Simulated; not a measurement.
Take Ni in the hcp (Mg type) structure (space group P6_3/mmc, No. 194; a = 2.4536 Å, c = 4.0436 Å; ferromagnetic; relaxed with 0.1 eV smearing) as the base. Axes: x lies along a and z along c of the hexagonal cell.

Computed with plane-wave PAW DFT at the r2SCAN level (unnamed code 500 eV), without spin-orbit coupling.

It is then changed as follows: uniaxial stress, 2 GPa compression along x, with the cell and atoms free to relax against it.

How does this affect the strain response?

The strain response (xx, yy, zz) amounts to (−0.68, +0.23, +0.17) %.

The magnetic state is the one reached from the starting moments; the real material's order can differ, and small cells can't hold many antiferromagnetic ones. Stability under load was not tested beyond the relaxation. This is not the structure that Ni has at room temperature and ambient pressure.
